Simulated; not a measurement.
# Rh, alloy series

The reference is Rh in the fcc (Cu type) structure (space group Fm-3m, No. 225; a = 3.8301 Å).

The other end (x = 1) is Bi in the fcc (Cu type) structure (space group Fm-3m, No. 225; a hypothetical phase, not in the database extracts checked): 31.80 Å³/atom, gap zero; this end may not be an ambient phase.

Bi replaces a fraction x of Rh; each row is one arrangement (x, atoms in the cell, starting space group or random), fully relaxed.

Level of theory: PBE, no spin-orbit coupling.

Notes on the quantities. deviation of the volume from the linear: Vegard-type) interpolation; mixing energy: to 0.01 eV only: unlike meshes or grids; against an end that may be hypothetical.

| variant | deviation of the volume from the linear | mixing energy | shortest interatomic distance |
|---|---|---|---|
| base | – | – | 2.708 Å |
| x(Bi) = 0.25, 4 atoms, I4/mmm | -11.2 % | +0.04 eV/atom | 2.825 Å |
| x(Bi) = 0.25, 4 atoms, P4/mmm | -7.8 % | +0.14 eV/atom | 2.580 Å |
| x(Bi) = 0.333, 3 atoms, I4/mmm | -10.6 % | +0.19 eV/atom | 2.843 Å |
| x(Bi) = 0.333, 3 atoms, P-3m1 | -6.8 % | +0.34 eV/atom | 2.757 Å |
| x(Bi) = 0.5, 4 atoms, C2/m | -10.1 % | -0.16 eV/atom | 2.802 Å |
| x(Bi) = 0.75, 4 atoms, C2/m | +0.1 % | -0.13 eV/atom | 2.849 Å |
| x(Bi) = 0.75, 4 atoms, P4/mmm | -3.3 % | -0.19 eV/atom | 2.938 Å |

Each cell is one ordered arrangement of few atoms, which overstates ordering effects compared with a random alloy. No phonon test of stability was made. The final runs are not spin-polarised. An odd electron count without spin: BiRh2. BiRh3, BiRh2 and Bi3Rh have a high density of states at the Fermi level and may be magnetic at this level. Under x(Bi) = 0.25, 4 atoms, P4/mmm, x(Bi) = 0.333, 3 atoms, I4/mmm and x(Bi) = 0.333, 3 atoms, P-3m1 and more the cell changed shape so far that it is another structure.
